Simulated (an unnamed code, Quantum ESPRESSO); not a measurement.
One structure in several programs: TiB2 (P1, 3 atoms in the cell)

Zone-centre phonon calculation.

```
TiB2
1.0
    3.02593     0.00000     0.00000
   -1.51296     2.62053     0.00000
    0.00000     0.00000     3.22877
Ti B
1 2
Direct
  0.00766   0.00190   0.00025
  0.32625   0.66338   0.50323
  0.66609   0.33472   0.49652
```

Shared settings, as the unnamed code writes them: kpoints.mp_grid.grid = 8 8 7; scf.occupations.method = fermi_dirac; scf.occupations.width = 0.05 eV. Potentials and cutoffs stand in the table.

| code | model | highest zone-centre frequency (cm⁻¹) | cutoff |
|---|---|---|---|
| unnamed code | PBE, default PAW files | 926 | 420 eV |
| Quantum ESPRESSO | PBE, GBRV 1.5 ultrasoft (PBE) pseudopotentials | 923 | 50 Ry |

On the unnamed code's run: spin polarisation is off.

The spread over the programs that give each value: highest zone-centre frequency within 3.0 cm⁻¹.

The starting cell comes from a database of computed structures (which also holds hypothetical and non-ambient phases and stackings), without a prior relaxation at this level. Its atoms were displaced at random from the sites of space group no. 191.

Keys are those of the unnamed code.
